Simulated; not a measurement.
The reference is W (space group Pm-3n, No. 223; a = 5.0330 Å). Axes: x, y, z lie along the cube axes.

Level of theory: PBEsol (PAW; 420 eV plane waves; spin-orbit coupling left out).

For the base:

| Quantity | Result |
|---|---|
| Shortest interatomic distance | 2.517 Å |
| Pressure | 0.0 GPa |

Now apply this change: tensor shear ε_yz = −0.37 % (engineering shear γ = -0.0074); the atoms relax in the strained cell.

Q: What happens to the shortest interatomic distance?

A: The shortest interatomic distance stays 2.517 Å.

Q: Estimate the effect on the pressure.

A: The pressure (mean of the normal stresses, compression positive) is still 0.0 GPa.

Whether these cells are dynamically stable was not tested. The final runs are not spin-polarised. This is not the structure that W has at room temperature and ambient pressure.
